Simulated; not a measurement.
An input for V 2H (hh) (in a parent form that need not be the stable one):

Input:
```yaml
crystal:
  lattice:
    - [2.7011479, 0.0, 0.0]
    - [-1.350574, 2.3392627, 0.0]
    - [0.0, 0.0, 4.4109561]
  atoms:
    - { symbol: V, position: [0.0, 0.0, 0.0] }
    - { symbol: V, position: [0.3333333, 0.6666667, 0.5] }
basis:
  ecutwfc: 420
  ecutrho_ratio: 4
  xc_grid: 2
kpoints:
  mp_grid: { grid: [27, 27, 24] }
hamiltonian:
  xc: pbe
  dispersion: none
  pseudopotentials: { kind: paw }
scf:
  n_extra_bands: 13
  occupations: { method: fermi_dirac, width: 0.1 }
output:
  forces: true
  stress: true
relax:
  f_tol: 0.01
  max_steps: 60
  cell: { stress_tol: 0.03 }
```

Computed with PBE (plane waves to 420 eV, PAW). No spin–orbit coupling; the runs are not spin-polarised. Its k-point mesh 27×27×24, Fermi–Dirac width 0.1 eV.

### Question
Write the closing report of this run, without the band table and long remarks, to eight decimals at most.

### Answer
```
SCF converged after 8 iterations
Free energy (F): -5824.371915 eV
Harris-Foulkes:  -5824.371915 eV  (|F-HF|=9.09e-13)
Internal energy: -5824.253968 eV  (E = F + TS)
E sigma→0 (E₀):  -5824.312941 eV
Entropy (-TS):   -0.117947 eV (-58.973 meV/atom)
Fermi energy:    16.333412 eV
--- Per-component energies (eV) ---
  E_band       = -301.639016
  E_kinetic    = 672.022216
  E_local      = -1838.971095  (includes V_loc(G=0)·N_el)
  E_nonlocal   = -90.551733
  E_hartree    = 840.839375
  E_xc         = -260.521972
  E_vxc        = -330.241274  (∫ρ·V_xc dr)
  E_paw        = -2225.530509  (= ΣΔE_a)
  E_vpaw       = -395.576408  (= ΣTr[D̂ρ^β])
  E_aug_tail   = 0.000528  (compensation charges beyond the density's cutoff)
  E_ewald      = -2921.540778
  E_smearing   = -0.117947  (= −TS)
  E_closure    = 0.000000  (closes the sum)
  Σ components = -5824.371915   (vs F -5824.371915, Δ=0.00e0)
--- Forces (eV/Å), atoms counted from 1 ---
  atom   1  V      0.00000000     0.00000000     0.00000000
  atom   2  V     0.00000000    0.00000000    0.00000000
  max |Σ_I F_I| component: 1.85e-17 eV/Å
--- Stress (GPa, compression-positive) ---
       -0.002123      0.000000       0.000000
       0.000000      -0.002123       0.000000
        0.000000       0.000000       0.010277
  P = ⅓ Tr σ = 0.0020 GPa (0.020 kbar)
--- Relaxed structure (7 steps of the walk, 6 accepted, 2 SCFs on fresh bases) ---
  F+E_penalty+E_count = -5824.37191484 eV   max|allowed force component| = 1.018e-16 eV/Å   (the final SCF, on the basis selected at the relaxed cell)
  cell:  # Å, volume = 27.7365 Å³
    - [2.61402489, 2.79364187e-8, 0.0]
    - [-1.30701247, 2.26381195, 0.0]
    - [0.0, 0.0, 4.68707044]
  atoms:
    - { symbol: V, position: [0.0, 0.0, 0.0] }
    - { symbol: V, position: [0.33333333, 0.66666667, 0.50000000] }
```

Cost: very roughly 5 core-minutes.
